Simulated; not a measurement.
**PbTiO3 under a change: holes 5.0×10^21 cm⁻³**

Consider PbTiO3 in the cubic perovskite structure (space group Pm-3m, No. 221; a = 3.935 Å).

One thing is altered: 0.305 holes added to each cell, a density of 5.0×10^21 cm⁻³, with a uniform compensating background at fixed cell and a 300 K Fermi–Dirac width.

Level of theory: r2SCAN, no spin-orbit coupling. Γ-centred 12×12×12 mesh, Fermi–Dirac width 0.0259 eV.

The gap between the host's bands increases by 0.06 eV to 1.98 eV and the gap character stays indirect, X → Γ. The Fermi level relative to the doped band's edge (positive inside the band; to 0.05 eV) comes out as +0.55 eV.

Final structure:

```
PbTiO3
1.0
    3.93504     0.00000     0.00000
    0.00000     3.93504     0.00000
    0.00000     0.00000     3.93504
Pb Ti O
1 1 3
Direct
  0.00000   0.00000   0.00000
  0.50000   0.50000   0.50000
  0.00000   0.50000   0.50000
  0.50000   0.50000   0.00000
  0.50000   0.00000   0.50000
```
Cell charge +0.304662.

Carriers are added with a uniform compensating background; total energy and stress of such cells depend on the potential's zero and are not compared; many-body gap narrowing is missing at this level. With Pb present, leaving out spin-orbit coupling can change the band edges. No phonon test of stability was made. The final runs are not spin-polarised. Many cubic perovskites are stable only at high temperature; tilts and polar distortions were not tested. This is not the structure that PbTiO3 has at room temperature and ambient pressure.
